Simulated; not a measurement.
Run on BeO (P6_3mc, 8 atoms in the cell): relaxation of cell and atoms.

Level of theory: PBE (plane waves, PAW).

```yaml
crystal:
  lattice:
    - [2.71731, 0.00000, 0.00000]
    - [-1.35866, 2.35326, 0.00000]
    - [0.00000, 0.00000, 8.89578]
  atoms:
    - { symbol: Be, position: [0.00000, 0.00000, 0.00000] }
    - { symbol: Be, position: [0.00000, 0.00000, 0.50000] }
    - { symbol: Be, position: [0.66667, 0.33333, 0.75018] }
    - { symbol: Be, position: [0.33333, 0.66667, 0.25018] }
    - { symbol: O, position: [0.00000, 0.00000, 0.81216] }
    - { symbol: O, position: [0.00000, 0.00000, 0.31216] }
    - { symbol: O, position: [0.66667, 0.33333, 0.56329] }
    - { symbol: O, position: [0.33333, 0.66667, 0.06329] }
```

Reference input (self-consistent single point, DFT, PBE, plane waves, default PAW files): basis.ecutwfc = 420 eV; kpoints.mp_grid.grid = 14 14 4; hamiltonian.xc = pbe; hamiltonian.pseudopotentials = {kind: paw} (the program's default PAW files); scf.occupations.method = gaussian; scf.occupations.width = 0.2 eV. This run's input differs from it in these lines:

```diff
@@ -23,2 +23,4 @@
   occupations: { method: gaussian, width: 0.2 }
+relax:
+  cell: {}
 output:
```

Log, with long lists cut:

```
   [... SCF lines of the steps left out ...]
relax step   1: F+E_penalty+E_count = -2652.77846447 eV  Δ(F+E_penalty+E_count) = +0.000e0 eV  max|allowed force component| = 2.174e-1 eV/Å  Δτ_max = 0.0000 Å  P = -2.993 GPa  Ω = 56.884 Å³  (6 SCF iters, dr2 threshold 1.00e-7 eV, accepted)
relax step   2: F+E_penalty+E_count = -2652.79012105 eV  Δ(F+E_penalty+E_count) = -1.166e-2 eV  max|allowed force component| = 6.919e-2 eV/Å  Δτ_max = 0.0063 Å  P = -1.524 GPa  Ω = 56.487 Å³  energy of the carried Pulay correction = +2.136e-3 eV  (6 [...]
   [... lines left out ...]
relax step   7: F+E_penalty+E_count = -2652.79079981 eV  Δ(F+E_penalty+E_count) = -1.935e-4 eV  max|allowed force component| = 2.034e-4 eV/Å  Δτ_max = 0.0000 Å  P = -0.002 GPa  Ω = 56.055 Å³  energy of the carried Pulay correction = +1.793e-4 eV  (6 [...]
relax step   8: F+E_penalty+E_count = -2652.79066238 eV  Δ(F+E_penalty+E_count) = +1.374e-4 eV  max|allowed force component| = 2.087e-4 eV/Å  Δτ_max = 0.0000 Å  P = -0.005 GPa  Ω = 56.055 Å³  stress off target by 5.44e-3 GPa  SCF on the basis [...]
basis re-selected at this cell: Δ(F+E_penalty+E_count) = +1.374e-4 eV, ΔP = -0.003 GPa vs the last step
the relaxation is at rest under the 12 symmetry operations that the run kept from its start: a minimum is not shown …
Free energy (F): -2652.790662 eV
Internal energy: -2652.790662 eV  (E = F + TS)
E sigma→0 (E₀):  -2652.790662 eV
Fermi energy:    9.448785 eV
--- Forces (eV/Å), atoms counted from 1 ---
  atom   1  Be     0.00000000     0.00000000     0.00005622
  atom   2  Be    -0.00000000    -0.00000000     0.00005622
   [... lines left out ...]
  cell:  # Å, volume = 56.0547 Å³
   [... lines left out ...]
    - { symbol: O, position: [1.1691768879939591e-19, -1.43423256705803e-26, 0.8123744539664015] }
    - { symbol: O, position: [1.1691768879939591e-19, -1.4342326053509338e-26, 0.3123744539664014] }
    - { symbol: O, position: [0.6666666666666666, 0.3333333333333333, 0.5622749692148963] }
    - { symbol: O, position: [0.33333333333333326, 0.6666666666666666, 0.06227496921489634] }
```

The run converged.  The full log also holds: “iter 4 did not close the SCF: its close was put off for the readings that it lacked (scf_convergence_deferred on its scf_iter line)”. The full log also holds: “iter 4 did not close the SCF: its close was put off for the readings that it lacked (scf_convergence_deferred on its scf_iter line)”.

Summary of the result:
| Quantity | Result |
|---|---|
| Free energy E − TS (on the zero of these files) | -2652.7907 eV |
| Top of the valence band (on the code's own zero) | 5.74 eV |
| Gap on the k-point mesh | 7.42 eV |
| Pressure | 0.00 GPa |
| Final cell | a = 2.709 Å, b = 2.709 Å, c = 8.823 Å, α = 90.00°, β = 90.00°, γ = 120.00° |
| Final volume per atom | 7.01 Å³ |
| Relaxation steps | 8 |

The starting cell was generated: these elements placed on a structure prototype, without a prior relaxation; it need not be a known phase or ordering of this composition. Its lattice was rescaled by a random factor within 2.5 % of one. The relaxation keeps the symmetry of its start, so its end need not be a minimum. The program's pressure includes its estimate of the finite-basis (Pulay) stress. Without the estimate this run gives -0.88 GPa.

Cost on one core of a shared machine: roughly 40 s.

Keys are those of the program.
